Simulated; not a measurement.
Three (110) junctions of the zinc blende or diamond type, all on the lattice of Ge.

Plane-wave PAW runs of the program at 420 eV without spin–orbit coupling: superlattices relaxed at PBE give the line-up of the potential, and HSE06 the edges of the strained bulks, on coarser meshes and at the points of PBE's edges. Conduction edges are the lowest valleys, and lattices are PBE's, which mostly lie over measured ones. Materials are held in the type named, stable or not, and perovskites are cubic and untilted by symmetry.

```csv
junction,valence offset (eV),conduction offset (eV)
GaAs less CdS,+1.23,+0.18
MgSe less GaAs,-1.64,+0.80
```

**Question.** What does the direct junction give for MgSe less CdS, and how well does transitivity hold?

**Answer.** Valence -0.18 eV and conduction +1.21 eV. The two steps sum to -0.41 eV for the valence edge, so the direct junction departs by +0.23 eV. The bulk edges cancel in the sum, so the departure lies in the three line-ups (interface dipoles, layer thickness, mesh).
